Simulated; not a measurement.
O on monolayer 1H MoS2, one in a 1x1 cell, energies for each (8.8 Å²). Energies are against ½ O2(g), without zero-point or thermal terms; each row is named by its start.

Host crystal: monolayer 1H MoS2, with a band gap (PBE, scalar-relativistic without spin-orbit coupling).

The numbers are results of PBE (plane waves to 420 eV, PAW), not measurements.

Model: 4-atom slab, 6x6x1 mesh, Fermi-Dirac 0.01 eV, dipole correction, 1 atoms held, the rest relaxed; each run with such symmetry as its start has; spin-polarised, no spin-orbit, no U, no dispersion correction.

A negative adsorption energy means that the adsorbate is more stable on the surface than in its reference. Heights count from the host atoms within 0.3 Å of the top one. Moments of ungapped slabs depend on the mesh.

| starting site | E_ads (eV) | height (Å) | nearest host atom (Å) | bonded to | change of the vacuum step (eV) | lateral drift (Å) | moment (μB) |
|---|---|---|---|---|---|---|---|
| top S | -0.29 | 1.47 | S 1.47 | S | 2.78 | 0.0 | 0.0 |
| over Mo at depth 1.6 Å | 2.50 | 0.82 | S 2.01 | Mo | 0.84 | 0.0 | 0.0 |
| hollow S-S-S (the adsorbate is not bonded to the surface) | 2.81 | 1.32 | S 2.26 | none within bonding distance | 2.62 | 0.0 | 0.1 |
| bridge S-S (span 3.2 Å) | 1.85 | 0.88 | S 1.82 | 2 S | 1.30 | 0.2 | 0.3 |
